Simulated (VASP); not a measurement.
**ZrN: transverse stress against strain**

ZrN (rock salt, Fm-3m, 11.608 Å³/atom and stress up to 0.01 GPa in the relaxed cell, cube axes along x, y and z) under an equal strain ε along x and y, with z held. LDA in VASP (plane waves, PAW), 600 eV, 16×16×16 Γ-centred mesh, Methfessel-Paxton smearing 0.10 eV; ions are relaxed, or left where forces stay under 0.02 eV/Å, within the symmetry of each cell. Stress is positive for a compressed cell.

Here s stands for strain and y for stress zz.

```csv
strain (%),stress zz (GPa)
-3.00,?
-1.50,3.62
-1.00,2.42
-0.50,1.21
0.00,0.01
0.50,-1.19
1.00,-2.36
1.50,-3.52
```

Taking a straight line for y over the 7 complete rows: Means: s 0, y 0.027. About the means, the sum of products is -16.690 and the sum of squares of s is 7.0000; the slope is their ratio. Least squares gives y = 0.027 - 2.3843·s. Residuals (row less fit): 0.017, 0.009, -0.009, -0.017, -0.025, -0.003, 0.029; standard error 0.021 (degrees of freedom: 5). The slope gives the elastic constant 2C12 = about 240 GPa.

### Question
Estimate the missing y (s = -3.00); what did the run itself give?

### Answer
y = 0.027 - 2.3843 × (-3.0) = 7.180 GPa. The calculation gives 7.27 GPa, 0.090 GPa above the prediction (0.8 % of the range of y in the table). The row lies outside the fitted rows, so this is an extrapolation. From the scatter of the fitted rows alone, a prediction at this place has a standard error of 0.033 GPa, so the miss is 2.7 times that.

A polynomial of degree 2 through the 12 other runs of the series gives 7.36 there. In a metal these values are sensitive to mesh and smearing; energies are taken to zero smearing, stresses follow the free energy. The runs aren't spin-polarised. For ZrN: the electron count is odd and the run is not spin-polarised, which forces a metal. Rows are the converged runs of the series near zero and its far end, less any whose ions stayed unrelaxed beside relaxed ones; series whose fitted rows scatter by over a few per cent of the range, as at a crossing or softening among them, aren't shown in this form. Most that stay on the fit to the last digits aren't either.
